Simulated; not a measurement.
Data:

```yaml
crystal:
  lattice:
    - [3.51997, 0.00000, 0.00000]
    - [-1.75999, 3.04838, 0.00000]
    - [0.00000, 0.00000, 14.09408]
  atoms:
    - { symbol: Mo, position: [0.33333, 0.66667, 0.75000] }
    - { symbol: Mo, position: [0.66667, 0.33333, 0.25000] }
    - { symbol: Te, position: [0.33333, 0.66667, 0.12223] }
    - { symbol: Te, position: [0.66667, 0.33333, 0.62223] }
    - { symbol: Te, position: [0.66667, 0.33333, 0.87777] }
    - { symbol: Te, position: [0.33333, 0.66667, 0.37777] }
```

No spin polarisation.

Computed with plane-wave PAW DFT at the r2SCAN+rVV10 level (unnamed code 500 eV), scalar-relativistic without spin-orbit coupling, earlier PAW set. Γ-centred 11×11×3 mesh, Fermi–Dirac width 0.05 eV.

**Question.** Predict the smallest direct gap.

**Answer.** 1.13 eV.

**Question.** Estimate the band gap.

**Answer.** 0.86 eV.

**Question.** Estimate the width of the top valence band.

**Answer.** 1.00 eV.

**Question.** What valence-band top at Γ (three highest levels, from the VBM) does the calculation give?

**Answer.** 0.00, -0.48, -1.04 eV.

With Te present, leaving out spin-orbit coupling can change the band edges. The cells carry an imposed strain or load. Whether these cells are dynamically stable was not tested. The cell was made from MoTe$_{2}$ in the 2H-MoS2 type structure (space group P6_3/mmc, No. 194; layered, stacked along the Cartesian z axis) by this change: isotropic strain −0.62 %.
